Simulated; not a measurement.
Consider this model of liquid or glassy (it is in mid-quench) Mo₂₀Si₁₀N₂₀. The frame is taken from the quench, at a set temperature of 2392 K (mean kinetic temperature of the ramp that ends there 2536 K), run with the CHGNet potential and a short-range wall. N atoms were pushed apart under 1.9 Å during the dynamics, to hinder bonds among them. The volume is set by the preparation, not predicted. It is a model cell: composition and starting density were chosen by hand, and all elements were melted together. Formal charges leave 100 electrons over. Levels lie close to the Fermi energy in this frame, and no moments were tried. The stretch lasted under a few ps.

```
CELL_PARAMETERS angstrom
      8.44528     0.00000     0.00000
      0.00000     8.44528     0.00000
      0.00000     0.00000     8.44528
ATOMIC_POSITIONS crystal
  Mo 0.17034 0.62344 0.61357
  Mo 0.35436 0.76840 0.37793
  Mo 0.11374 0.57851 0.98949
  Mo 0.76272 0.18701 0.09822
  Mo 0.11417 0.98221 0.73293
  Mo 0.31980 0.85496 0.89350
  Mo 0.72099 0.33156 0.42131
  Mo 0.39596 0.61234 0.07132
  Mo 0.51876 0.50868 0.55725
  Mo 0.19091 0.44985 0.31294
  Mo 0.68650 0.99674 0.84916
  Mo 0.95312 0.84589 0.00308
  Mo 0.72027 0.77227 0.54757
  Mo 0.11890 0.21755 0.99546
  Mo 0.39416 0.06523 0.56954
  Mo 0.69114 0.91404 0.21144
  Mo 0.44701 0.25833 0.12923
  Mo 0.84332 0.64038 0.76366
  Mo 0.35415 0.38080 0.78188
  Mo 0.99480 0.68305 0.32381
  Si 0.95927 0.35600 0.58085
  Si 0.56146 0.71185 0.80569
  Si 0.86410 0.08130 0.53405
  Si 0.25467 0.96464 0.15240
  Si 0.93667 0.41641 0.15790
  Si 0.64919 0.58833 0.23569
  Si 0.15170 0.16853 0.29960
  Si 0.64886 0.51281 0.95816
  Si 0.57264 0.25255 0.64573
  Si 0.84469 0.30289 0.84126
  N  0.93665 0.55374 0.56228
  N  0.32199 0.60927 0.81445
  N  0.57259 0.86462 0.42126
  N  0.19554 0.76460 0.14118
  N  0.10623 0.26458 0.76130
  N  0.02014 0.19353 0.45506
  N  0.34651 0.06887 0.99117
  N  0.28300 0.04348 0.33491
  N  0.60218 0.16587 0.27793
  N  0.05946 0.71355 0.80200
  N  0.51560 0.93305 0.71385
  N  0.95060 0.05662 0.10370
  N  0.90185 0.99513 0.75954
  N  0.25875 0.86716 0.58727
  N  0.91027 0.87145 0.41446
  N  0.44402 0.57965 0.32463
  N  0.50182 0.81344 0.09190
  N  0.27295 0.44792 0.55755
  N  0.81886 0.71686 0.16675
  N  0.27053 0.39984 0.02860
```

The numbers are results of PBE, scalar-relativistic without spin-orbit coupling (plane waves to 420 eV, PAW), not measurements. Sampling: one k-point at (1/4, 1/4, 1/4); Fermi-Dirac width 0.1 eV; no spin polarisation. One k-point is coarse where levels lie close to the Fermi energy, as here: forces can move by some tenths of an eV/Å on a denser mesh.

What static pressure (without the ions' kinetic part) does the frame have on this sampling and cutoff?

11.10 GPa

Give the forces on the atoms.


| atom | Fx | Fy | Fz |
|---|---|---|---|
| Mo1 | -1.08 | 4.01 | -1.15 |
| Mo2 | -1.90 | 3.91 | 1.64 |
| Mo3 | -0.69 | -1.37 | -0.60 |
| Mo4 | 0.86 | 2.25 | -0.36 |
| Mo5 | 1.30 | 1.49 | -1.53 |
| Mo6 | 2.62 | -0.19 | -1.49 |
| Mo7 | -0.63 | -0.10 | -2.93 |
| Mo8 | 1.11 | -2.41 | 1.25 |
| Mo9 | 0.08 | 2.12 | -1.26 |
| Mo10 | 4.15 | 0.75 | -0.49 |
| Mo11 | 1.40 | 0.27 | 0.26 |
| Mo12 | 0.00 | 0.36 | 0.34 |
| Mo13 | 1.23 | 0.60 | -1.75 |
| Mo14 | -1.24 | -0.30 | 0.56 |
| Mo15 | -1.28 | -2.35 | -1.25 |
| Mo16 | -1.74 | -0.38 | -0.34 |
| Mo17 | -1.20 | -1.46 | -1.48 |
| Mo18 | -1.74 | -2.05 | 3.41 |
| Mo19 | -2.59 | -1.27 | 1.43 |
| Mo20 | -0.08 | -1.15 | -1.30 |
| Si21 | 1.70 | -2.36 | 2.11 |
| Si22 | -0.55 | 0.96 | -1.61 |
| Si23 | -0.61 | -2.67 | -0.75 |
| Si24 | 0.67 | 0.25 | -1.10 |
| Si25 | -0.59 | 0.00 | 0.57 |
| Si26 | 1.75 | -0.92 | 0.99 |
| Si27 | -4.56 | 4.93 | 0.33 |
| Si28 | 0.83 | -3.18 | 0.56 |
| Si29 | 2.46 | -0.53 | 2.73 |
| Si30 | -0.06 | 0.86 | -0.37 |
| N31 | 1.07 | 1.40 | -1.36 |
| N32 | 0.89 | 1.20 | 0.35 |
| N33 | -2.65 | 1.46 | -1.81 |
| N34 | -0.80 | 1.16 | 0.96 |
| N35 | 0.42 | -1.10 | -0.69 |
| N36 | 0.32 | 0.31 | 0.40 |
| N37 | 0.12 | 2.06 | 1.38 |
| N38 | 4.92 | -4.53 | 2.02 |
| N39 | 0.59 | 0.20 | 0.11 |
| N40 | -1.47 | 2.43 | 1.17 |
| N41 | -0.32 | -1.45 | 0.68 |
| N42 | 0.02 | -0.91 | 0.66 |
| N43 | -3.02 | 0.71 | 0.05 |
| N44 | -0.96 | -1.28 | -0.47 |
| N45 | -1.38 | 2.62 | 1.74 |
| N46 | 0.34 | -2.63 | -1.16 |
| N47 | 1.74 | 2.73 | 1.59 |
| N48 | 1.72 | -3.68 | -1.50 |
| N49 | -1.65 | 0.07 | -0.85 |
| N50 | 0.46 | -0.83 | 0.32 |
(forces in eV/Å)
